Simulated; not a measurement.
A bare Ag wire along [100], 25 atoms a period, stretched and compressed along its axis from its relaxed period of 3.875 Å, atoms relaxed at each length.

Computed with PBE (plane waves to 420 eV, PAW). Mesh 1×1×16. No spin polarisation. It repeats along c; a and b span vacuum. An idealised model, cut from the bulk lattice. Only distortions within the start's symmetry and period were free. Values not marked SOC lack spin–orbit coupling. Buckling under compression is shut out by symmetry and the short period. Energies are free energies at a Fermi–Dirac width of 0.05 eV, from the unstrained cell.

```csv
strain (%),energy (meV a period),axial force (nN)
-3.0,+40,-0.57
-1.5,+14,-0.77
0.0,0,+0.01
+1.5,+16,+0.97
+3.0,+64,+1.71
+6.0,+237,+2.75
```

The slope of the force at zero strain is 58 nN.
